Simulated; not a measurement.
**GaSe: pressure series**

The reference is GaSe in the beta-GaS type structure (space group P6_3/mmc, No. 194; a = 3.753 Å, c = 16.118 Å; layered, stacked along the Cartesian z axis).

Cell and atoms are relaxed at each pressure.

All numbers come from DFT with r2SCAN+rVV10, PAW potentials and a 500 eV plane-wave cutoff, no SOC, earlier PAW set.

```json
[
 {"case": "base", "lattice parameter a": "3.753 Å", "band gap": "1.47 eV"},
 {"case": "pressure −1 GPa", "lattice parameter a": "3.776 Å", "band gap": "1.60 eV"},
 {"case": "pressure 0.9 GPa", "lattice parameter a": "3.735 Å", "band gap": "1.37 eV"},
 {"case": "pressure 2.1 GPa", "lattice parameter a": "3.712 Å", "band gap": "1.27 eV"},
 {"case": "pressure 4.5 GPa", "lattice parameter a": "3.670 Å", "band gap": "1.09 eV"},
 {"case": "pressure 9 GPa", "lattice parameter a": "3.603 Å", "band gap": "0.75 eV"},
 {"case": "pressure 15 GPa", "lattice parameter a": "3.529 Å", "band gap": "0.41 eV"},
 {"case": "pressure 22.5 GPa", "lattice parameter a": "3.452 Å", "band gap": "zero"},
 {"case": "pressure 30 GPa", "lattice parameter a": "3.386 Å", "band gap": "zero"}
]
```

The mesh was chosen for an insulator and is coarse for the gapless case. Load acts through the strain it causes; cell and atoms are relaxed under it. Stability against distortions was not tested. No other phases were tried under pressure. The final runs are not spin-polarised. Gaps under 0.05 eV, about the width of the smearing, are given as zero. The zero or small gap of GaSe under pressure 22.5 GPa and GaSe under pressure 30 GPa can change with the level of theory.
